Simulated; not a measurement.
## Effect of isotropic strain −1.80 % on GaN

Start from GaN in the wurtzite structure (space group P6_3mc, No. 186; a = 3.1518 Å, c = 5.1383 Å).

It is then changed as follows: every lattice vector is shortened by 1.80 %, atoms relaxed at fixed cell.

Calculations: LDA, spin-orbit coupling left out. k-mesh 12×12×7 (Γ-centred); smearing 0.05 eV (Fermi–Dirac).

The volume per atom falls by 0.586 Å³ (11.05 Å³ → 10.47 Å³) and the space group remains P6_3mc (No. 186). The shortest interatomic distance falls by 0.034 Å to 1.893 Å and the energy grows by 22 meV/atom. The pressure (mean of the normal stresses, compression positive) goes from zero to 12.43 GPa and the band gap grows by 0.37 eV to 2.50 eV (direct, at Γ).

Cost of the whole job for the changed cell (relaxation, final SCF and bands): very roughly 26 core-seconds.

Gaps are Kohn–Sham eigenvalue differences; semilocal functionals usually give less than the measured gap. Stability against distortions was not tested.
